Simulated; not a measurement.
A periodic model of amorphous Si30O60 on monolayer 1H MoS2 (0001): Atoms 1 to 36 are the crystal's; the lateral cell is the crystal's, and c was held.

```
CELL_PARAMETERS angstrom
      9.55396     0.00000     0.00000
      0.00000    11.03196     0.00000
      0.00000     0.00000    20.72081
ATOMIC_POSITIONS crystal
  Mo 0.99820 0.22408 0.10095
  Mo 0.16475 0.47396 0.10171
  Mo 0.99796 0.72388 0.10119
  Mo 0.16391 0.97361 0.10121
  Mo 0.33102 0.22409 0.10094
  Mo 0.49787 0.47363 0.10131
  Mo 0.33101 0.72359 0.10137
  Mo 0.49735 0.97422 0.10116
  Mo 0.66461 0.22411 0.10103
  Mo 0.83113 0.47391 0.10118
  Mo 0.66448 0.72347 0.10126
  Mo 0.83143 0.97401 0.10163
  S  0.16439 0.14071 0.02570
  S  0.99824 0.39150 0.02606
  S  0.16452 0.64074 0.02625
  S  0.99711 0.89089 0.02589
  S  0.49779 0.14130 0.02559
  S  0.33102 0.39171 0.02589
  S  0.49775 0.64086 0.02582
  S  0.33082 0.89072 0.02579
  S  0.83144 0.14086 0.02570
  S  0.66454 0.39141 0.02568
  S  0.83148 0.64126 0.02572
  S  0.66461 0.89108 0.02604
  S  0.16461 0.14122 0.17645
  S  0.99760 0.39098 0.17672
  S  0.16447 0.64125 0.17688
  S  0.99784 0.89098 0.17683
  S  0.49720 0.14169 0.17620
  S  0.33142 0.39076 0.17679
  S  0.49785 0.64076 0.17669
  S  0.33094 0.89122 0.17637
  S  0.83235 0.14233 0.17600
  S  0.66469 0.39104 0.17661
  S  0.83119 0.64092 0.17661
  S  0.66358 0.89063 0.17645
  Si 0.38715 0.69678 0.80000
  Si 0.55323 0.69308 0.59873
  Si 0.96208 0.21435 0.45103
  Si 0.93777 0.02802 0.54968
  Si 0.01054 0.83777 0.64481
  Si 0.23818 0.18196 0.82273
  Si 0.28894 0.57131 0.39999
  Si 0.26963 0.68673 0.65875
  Si 0.88053 0.69661 0.74295
  Si 0.61968 0.56516 0.73335
  Si 0.62350 0.95581 0.34793
  Si 0.22153 0.38116 0.43847
  Si 0.49023 0.33580 0.51340
  Si 0.93900 0.26972 0.59247
  Si 0.13066 0.79258 0.38564
  Si 0.07166 0.38527 0.83684
  Si 0.49786 0.07591 0.46560
  Si 0.73787 0.17807 0.68389
  Si 0.84144 0.95512 0.74564
  Si 0.09480 0.65545 0.85509
  Si 0.66747 0.90845 0.53655
  Si 0.47244 0.34939 0.66529
  Si 0.40524 0.96920 0.81519
  Si 0.58796 0.57617 0.45916
  Si 0.93398 0.17892 0.79689
  Si 0.15417 0.41841 0.68330
  Si 0.47062 0.12353 0.74903
  Si 0.79630 0.76323 0.41579
  Si 0.69647 0.18003 0.35886
  Si 0.31185 0.94022 0.38790
  O  0.63057 0.05413 0.41376
  O  0.29058 0.05239 0.85557
  O  0.10251 0.40505 0.75742
  O  0.34774 0.06664 0.42783
  O  0.34672 0.72266 0.72513
  O  0.58609 0.28045 0.35513
  O  0.69730 0.06274 0.30530
  O  0.96691 0.76917 0.40460
  O  0.55402 0.20381 0.68923
  O  0.98222 0.94078 0.70064
  O  0.86864 0.04299 0.80816
  O  0.25086 0.83692 0.44061
  O  0.99935 0.13088 0.59997
  O  0.55214 0.05795 0.81052
  O  0.55995 0.42778 0.71683
  O  0.53148 0.61731 0.79433
  O  0.98807 0.07393 0.47791
  O  0.91374 0.72090 0.66494
  O  0.91897 0.29740 0.51532
  O  0.19989 0.66749 0.35635
  O  0.03698 0.36327 0.63257
  O  0.75563 0.83397 0.48220
  O  0.42177 0.82997 0.83359
  O  0.77636 0.25702 0.62069
  O  0.72749 0.62674 0.42027
  O  0.37559 0.00170 0.73478
  O  0.93573 0.29194 0.84730
  O  0.04447 0.51185 0.87137
  O  0.06197 0.75642 0.90431
  O  0.73151 0.03226 0.69600
  O  0.45843 0.91501 0.34667
  O  0.51339 0.36644 0.59074
  O  0.54015 0.19586 0.50461
  O  0.18546 0.55821 0.66344
  O  0.26547 0.62791 0.83761
  O  0.72146 0.83781 0.35666
  O  0.78854 0.81976 0.76488
  O  0.78475 0.57386 0.75198
  O  0.32469 0.33049 0.49559
  O  0.61004 0.63242 0.66427
  O  0.17145 0.91634 0.34120
  O  0.20204 0.30121 0.86606
  O  0.09894 0.15260 0.77837
  O  0.44482 0.62039 0.42177
  O  0.10278 0.28031 0.42389
  O  0.83381 0.23684 0.73933
  O  0.85043 0.20494 0.39264
  O  0.02571 0.68061 0.78049
  O  0.58297 0.42964 0.47123
  O  0.51473 0.95735 0.51130
  O  0.17147 0.79957 0.64098
  O  0.76520 0.02574 0.55418
  O  0.18526 0.52371 0.46107
  O  0.38393 0.68235 0.60042
  O  0.62603 0.82742 0.59882
  O  0.30462 0.34550 0.67056
  O  0.98469 0.89381 0.57240
  O  0.60069 0.63010 0.53199
  O  0.36951 0.22951 0.77654
  O  0.30147 0.43007 0.37202
```

Method: PBE, scalar-relativistic without spin-orbit coupling (plane waves to 420 eV, PAW).

The film was packed at random, melted and quenched on the CHGNet potential while the crystal's atoms were held, annealed with the faces free, and all was then relaxed with DFT. O atoms were pushed apart under 1.9 Å during the dynamics, to hinder bonds among them. The hot cell started wider than the set density and was brought back towards it in steps. It is the lowest in DFT energy of 4 quenches. It is a model cell: composition and starting density were chosen by hand. No dispersion term was used.

Bonds are counted up to Mo-Mo 3.04 Å, Mo-S 2.67 Å, Mo-Si 2.74 Å, Mo-O 2.42 Å, S-S 2.46 Å, S-Si 2.53 Å, S-O 2.05 Å, Si-Si 2.60 Å, Si-O 2.04 Å, O-O 1.58 Å. Two cations that share two anions don't count as bonded, nor two that share one unless they lie closer than Mo-Mo 2.95 Å, Mo-S 2.60 Å, Mo-Si 2.66 Å, S-S 2.25 Å, S-Si 2.31 Å, Si-Si 2.38 Å.

Task: Which bonds join crystal and film, and how many per nm² of interface (two interfaces a cell)?

Result: No bonds within the cut-offs: the film rests on the crystal without bonds.

Task: Give the coordination and bond lengths of the film's atoms.

Result: 
The mean coordination of Si by anions comes out as 4.00 (30 with 4). The mean coordination of O is 2.00 (2 with 1, 56 with 2, 2 with 3) and the mean Si-O bond comes out as 1.648 Å (spread 0.046 Å, 120 counted). The bond angle at Si is mean 109.3°, spread 7.8°. The bond angle at O is mean 128.6°, spread 20.9°.

Task: How many Si atoms have 0, 1, 2, 3 and 4 or more oxygen neighbours?

Result: 4: 30.
